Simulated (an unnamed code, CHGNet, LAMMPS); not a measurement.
**CsCl-type FeAl: properties by level of theory**

Reference values: lattice constant a 2.910 Å (measured, room temperature, not corrected to a static lattice; as tabulated in Liu et al. (2023), doi:10.1107/s2414314623010659); formation enthalpy -0.260 eV/atom (measured, 298 K, copied from a table, unchecked, no zero-point or thermal correction; as tabulated in Wang et al. (2021), doi:10.1038/s41598-021-94550-5).

| level (code) | lattice parameter a (Å) | formation enthalpy (eV/atom) |
|---|---|---|
| Finnis–Sinclair EAM AlFe_mm.eam.fs (LAMMPS) | 2.851 | -0.334 |
| CHGNet 0.3.0 | 2.870 | -0.434 |
| CHGNet-r²SCAN | 2.846 | -0.188 |
| PBEsol (unnamed code) | 2.840 | -0.335 |
| PBE-D4 (unnamed code) | 2.843 | -0.355 |
| HSE06 (unnamed code) | 2.839 | – |

Differences from the reference values (errors of the level alone only where the reference is corrected to a static lattice):

```tsv
level	lattice constant a (%)	formation enthalpy (eV/atom)
Finnis–Sinclair EAM AlFe_mm.eam.fs	-2.03	-0.074
CHGNet 0.3.0	-1.37	-0.174
CHGNet-r²SCAN	-2.20	+0.072
PBEsol	-2.41	-0.075
PBE-D4	-2.30	-0.095
HSE06	-2.44	–
```

Nearest: lattice constant a, not ranked (reference at room or unstated temperature); formation enthalpy, not ranked (one source). Empirical potentials aren't ranked on values they can be fitted to.

Empirical potentials (Finnis–Sinclair EAM AlFe_mm.eam.fs) are fitted to chosen data: where that held the value shown, agreement is built in, and what lay outside the fit can be far off. Machine-learned potentials (CHGNet 0.3.0, CHGNet-r²SCAN) are trained on DFT data: a solid inside that data is no test of them.

Caveats: exact exchange on metals is sensitive to the k mesh and can open a false gap (HSE06). The unnamed code's density-functional and Hartree–Fock values are scalar-relativistic unless marked +SOC, with PAW data made under PBE.

The crystal itself was run without spin with PBEsol, PBE-D4, HSE06; a magnetic state was not tried in these runs, so their values are those of non-magnetic FeAl. Hybrids strongly favour local moments on iron, so a spinless HSE06 energy gives no meaningful formation enthalpy, and none is listed.

Differences are worked out from the printed values.

Static lattice: no zero-point or thermal effects.

The unnamed code is a program for electronic structure.
